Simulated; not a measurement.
## metastable polar orthorhombic ZrO2: the defect Fe on the Zr site

Computed with PBE, PAW (plane waves to 420 eV). Cell: 96 sites, 2×2×2 repeats of a cell of 12 atoms; final energies on a 2×2×2 shifted mesh. Site at the start: the Zr site. Energies of charged states are corrected for periodic images (point charge plus alignment at distant sites). Dielectric constants: PBE linear response of the host. A cell of this size leaves errors of a few tenths of an eV.  Spin–orbit coupling is left out, and no Hubbard U is applied to the open shells. Each state is the lowest found from its start.

Formation energies E_f are given with the Fermi level at the valence-band maximum. Chemical conditions: O-rich (Δμ(Zr) = -10.19 eV, Δμ(Fe) = -2.97 eV, bounded by Fe2O3 (R-3c); only phases computed here count, gases as isolated molecules at 0 K); Zr-rich (Δμ(Zr) = 0.00 eV, Δμ(Fe) = -0.44 eV, bounded by ZrFe2 (Fd-3m); only phases computed here count, gases as isolated molecules at 0 K). Reference phases: Fe: bcc Fe, ferromagnetic, Zr: hcp Zr.

Charges with a result: +1, 0, −1, −2. Others weren't obtained, and one of them could lie lower, also by skipping a charge.

```
charge         moment (μB)  point group  largest move off a lattice site (Å)  image correction with alignment (eV)  E_f, O-rich (eV)  E_f, Zr-rich (eV)  above the lowest spin state (eV)
------  ------------------  -----------  -----------------------------------  ------------------------------------  ----------------  -----------------  --------------------------------
+1                     3.0           C1                                 0.47                                 -0.09             -0.05               7.61                              0.00
+1                     3.0           C1                                 0.47                                 -0.09             -0.05               7.61                              0.00
0                      4.0           C1                                 0.35                                  0.00              0.76               8.42                              0.00
0†      not spin-polarised            –                                 0.40                                  0.00              1.81               9.47                              1.05
−1                     5.0           C1                                 0.23                                  0.17              1.67               9.33                              0.00
−1                     5.0           C1                                 0.23                                  0.17              1.67               9.33                              0.00
−2                     4.0           C1                                 0.21                                  0.45              4.12              11.78                              0.00
−2      not spin-polarised           C1                                 0.44                                  0.48              5.36              13.02                              1.24
```

† A state of higher energy that isn't settled.

Point groups are those of the whole cell at tolerances of 0.03 and 0.1 Å ("near" where only the looser one holds); none is given for unsettled states.

Starting moments that weren't kept: charge +1 began with 1 μB and ended with 3.0; charge −1 began with 1 μB and ended with 5.0.

Transition levels above the valence-band maximum: ε(+1/0) = 0.81 eV; ε(0/−1) = 0.91 eV; ε(−1/−2) = 2.45 eV. On the lower envelope of the bound states, inside the gap: (+1/0) at 0.81 eV; (0/−1) at 0.91 eV; (−1/−2) at 2.45 eV.

Flagged in the runs: a host whose relaxation on this sampling wasn't shown to rest, a strain field that reaches the edge of the cell.

All states together cost around 19 core-hours (rough).
